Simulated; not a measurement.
**A computed series for CdI2: thickness series**

The parent structure is CdI$_{2}$ in the CdI2 type structure (space group P-3m1, No. 164; a = 4.2420 Å, c = 6.8251 Å; layered, stacked along the Cartesian z axis).

Free-standing slabs (3 atom(s) a layer) normal to the stacking axis with 15 Å of vacuum; in-plane cell relaxed.

Calculations: PBE-D3(BJ), spin-orbit coupling left out.

Notes on the quantities. excess energy per area of both faces: slab less bulk energy over the cell's area: twice a surface energy.

```tsv
variant	excess energy per area of both faces	gap character	shortest interatomic distance	band gap	thickness between the outermost nuclei
base	–	–	2.999 Å	2.30 eV	–
1 layer	0.22 J/m²	indirect, Γ → M	3.003 Å	2.44 eV	3.48 Å
2 layers	0.23 J/m²	indirect, Γ–M (18 % along) → M	3.000 Å	2.36 eV	10.32 Å
3 layers	0.23 J/m²	indirect, k = (0, 0.111, 0) in the run's primitive reciprocal basis → M	2.999 Å	2.34 eV	17.15 Å
```

The excess energy carries the mismatch between the slab's and the bulk's meshes. Spin-orbit coupling, missing from the scalar runs, can matter with I. Whether these cells are dynamically stable was not tested.
